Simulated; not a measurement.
Starting geometry of a relaxation of a model of amorphous Al$_{28}$O$_{43}$Li$_{2}$, as a machine-learned potential (CHGNet) left it. It is a model cell: composition and starting density were chosen by hand, and all elements were melted together.

```xyz
73
Lattice="9.2355 0.0000 0.0000 0.0000 9.2355 0.0000 0.0000 0.0000 9.2355" Properties=species:S:1:pos:R:3 pbc="T T T"
Al     0.7146     7.7272     0.2203
Al     4.7761     1.5180     4.5436
Al     1.9605     5.4762     7.7857
Al     9.1184     3.5953     6.4528
Al     8.5768     8.1790     6.3068
Al     7.4984     1.3166     3.2496
Al     6.4723     1.2611     6.7856
Al     7.1290     3.6578     9.0427
Al     4.7867     5.6941     8.7450
Al     8.6996     1.5155     8.2652
Al     0.7776     7.7194     3.3402
Al     7.4587     6.3390     2.3460
Al     0.6280     2.6604     1.7169
Al     5.3232     8.4404     3.4184
Al     9.0629     4.4182     3.7904
Al     5.0771     4.1504     2.2154
Al     1.8984     7.9611     6.5172
Al     3.5284     5.9361     4.6474
Al     2.6758     0.5929     1.8896
Al     5.4554     1.4127     0.6942
Al     2.2742     1.6323     8.1556
Al     6.1954     4.0222     4.6894
Al     4.1574     3.3844     6.5946
Al     4.3881     9.2025     8.0499
Al     7.7831     8.7386     1.3820
Al     2.4779     5.5822     1.8906
Al     5.5321     7.5094     6.2465
Al     2.3760     3.2167     3.9469
O      6.3307     0.4632     4.2893
O      0.3500     4.8457     7.5618
O      2.3146     6.6410     3.4098
O      4.2049     5.4501     1.1952
O      6.3440     7.7010     2.1969
O      3.5579     4.6384     7.8719
O      2.5405     6.3678     6.2012
O      6.7776     0.9349     1.6975
O      1.8350     1.7918     0.6234
O      7.8819     4.1918     5.2051
O      7.2263     7.1248     6.2999
O      0.8541     2.1354     7.2334
O      5.7022     2.5689     5.8740
O      3.5135     4.4757     3.3056
O      0.8045     8.3895     5.1446
O      1.1687     4.2979     2.3020
O      1.7820     1.7926     3.0337
O      4.7939     4.8441     5.5388
O      4.0382     0.3446     0.6644
O      5.5493     2.8014     3.4259
O      6.4859     5.0089     2.9737
O      8.8821     0.0689     0.0541
O      8.8466     6.2388     3.4695
O      5.6439     3.1621     0.7610
O      4.8111     7.2238     4.6132
O      4.7628     7.3050     7.8974
O      3.3138     2.4102     5.2186
O      1.5767     8.3948     1.7485
O      6.5092     5.2474     8.7112
O      0.4904     7.5516     7.5808
O      3.9188     2.0820     7.8315
O      5.0831     0.0541     6.3096
O      6.0987     0.7026     8.4534
O      8.5572     2.7174     3.1123
O      1.0657     3.8428     4.9821
O      2.6009     9.1416     7.5922
O      8.6606     9.0610     3.0015
O      1.8643     6.2618     0.2149
O      3.9773     0.3664     3.2673
O      8.4042     7.0268     0.9492
O      8.5926     2.8347     0.4455
O      7.5617     2.7892     7.5060
O      8.1037     0.5720     6.6400
Li     8.0182     6.0638     7.8633
Li     0.8486     1.1040     4.6734
```

These are PBE, scalar-relativistic without spin-orbit coupling (plane waves to 420 eV, PAW) values and carry that method's errors. Sampling: the zone centre alone; Fermi-Dirac width 0.02 eV; no spin polarisation. The cell may change its volume and shape.

Cut-offs for bonds: Al-Al 2.66 Å, Al-O 2.22 Å, Al-Li 2.76 Å, O-O 1.58 Å, O-Li 2.33 Å, Li-Li 2.86 Å. Two cations that share two anions don't count as bonded, nor two that share one unless they lie closer than Al-Al 2.59 Å, Al-Li 2.69 Å, Li-Li 2.78 Å.

Q: What does the relaxation do?

A: The energy falls by 9 meV/atom in 23 steps, and the largest force component goes from 0.38 to 0.016 eV/Å. Self-consistency was reached. The volume changes by +1.9 %, to 802.8 Å³ (the energy change holds a step of up to some meV/atom where a fresh plane-wave basis is taken at the new cell). Stress components of up to 0.0 GPa stay. Mean coordination at one set of cut-offs (metal atoms count anions alone where O, N, F or Cl are present): Al 4.61 to 4.57, O 3.14 to 3.16, Li 3.00 to 4.00.

Q: How do the atoms move (Å, apart from the cell's own change and a common shift)?

A: 
| atom | dx | dy | dz |
|---|---|---|---|
| Li73 | -0.55 | -0.25 | -0.59 |
| O42 | -0.10 | -0.49 | -0.45 |
| Al6 | -0.43 | 0.40 | -0.11 |
| O46 | -0.18 | -0.07 | -0.24 |
| O31 | 0.09 | -0.25 | 0.04 |
| Al18 | 0.00 | 0.20 | 0.17 |
| Al27 | 0.07 | 0.22 | 0.01 |
| O35 | 0.05 | 0.18 | 0.12 |
| O65 | 0.04 | -0.21 | 0.05 |
| Al28 | 0.00 | -0.21 | 0.02 |
| Li72 | 0.06 | 0.00 | -0.19 |
| Al2 | -0.01 | -0.08 | 0.17 |
| Al26 | 0.05 | -0.19 | 0.00 |
| O44 | -0.16 | -0.01 | -0.10 |
| O53 | 0.01 | 0.14 | 0.11 |
| O57 | 0.05 | -0.04 | -0.15 |
| Al7 | 0.07 | 0.12 | 0.05 |
| Al25 | 0.04 | 0.02 | 0.14 |
| O60 | -0.03 | 0.14 | 0.02 |
| O56 | 0.09 | -0.10 | 0.04 |
| O39 | 0.03 | 0.12 | -0.05 |
| Al17 | -0.03 | 0.11 | 0.08 |
| O45 | -0.07 | -0.10 | 0.04 |
| O40 | 0.04 | 0.07 | 0.10 |
| O30 | 0.05 | 0.02 | -0.11 |
| Al5 | 0.02 | 0.12 | -0.02 |
| Al12 | 0.01 | 0.04 | 0.11 |
| Al11 | 0.01 | -0.11 | 0.03 |
| O62 | -0.01 | -0.10 | 0.07 |
| O32 | 0.08 | 0.05 | -0.06 |
| Al14 | 0.04 | 0.10 | 0.00 |
| Al10 | 0.04 | 0.03 | 0.09 |
| O59 | 0.02 | 0.06 | 0.09 |
| O50 | 0.05 | 0.03 | 0.09 |
| O58 | -0.05 | 0.08 | 0.05 |
| O48 | 0.10 | -0.02 | 0.03 |
| O51 | 0.03 | -0.08 | 0.05 |
| O71 | 0.04 | 0.09 | -0.03 |
| O55 | 0.02 | -0.05 | 0.07 |
| Al9 | 0.06 | 0.02 | -0.07 |
| O34 | 0.05 | 0.05 | -0.06 |
| O64 | 0.01 | 0.02 | 0.09 |
| Al20 | -0.03 | 0.02 | -0.08 |
| O41 | 0.01 | 0.08 | 0.04 |
| O54 | 0.06 | 0.06 | 0.00 |
| O33 | 0.01 | 0.01 | 0.09 |
| O63 | 0.04 | -0.06 | -0.05 |
| O67 | 0.01 | 0.06 | 0.06 |
| Al24 | 0.01 | -0.04 | 0.07 |
| Al16 | -0.01 | -0.01 | -0.08 |
| Al15 | 0.05 | -0.05 | -0.04 |
| O68 | -0.01 | 0.03 | 0.07 |
| Al4 | 0.07 | -0.01 | -0.02 |
| O43 | 0.07 | -0.01 | -0.01 |
| O36 | -0.06 | -0.02 | -0.02 |
| Al1 | 0.00 | -0.02 | 0.06 |
| Al19 | -0.02 | -0.03 | 0.05 |
| Al21 | 0.03 | -0.01 | 0.05 |
| O29 | 0.02 | 0.05 | 0.00 |
| Al8 | 0.05 | 0.01 | -0.02 |
| O37 | 0.00 | -0.02 | 0.05 |
| O69 | -0.01 | -0.03 | 0.04 |
| O70 | 0.03 | -0.01 | 0.04 |
| Al3 | 0.01 | 0.03 | 0.04 |
| O49 | -0.03 | -0.01 | -0.03 |
| Al22 | 0.00 | 0.03 | -0.02 |
| Al13 | -0.01 | -0.03 | 0.02 |
| O52 | 0.04 | -0.02 | 0.00 |
| O38 | 0.01 | -0.03 | -0.02 |
| O66 | 0.00 | -0.03 | 0.00 |
| O47 | 0.00 | -0.01 | 0.03 |
| Al23 | -0.02 | 0.00 | -0.01 |
| O61 | 0.00 | -0.02 | -0.01 |
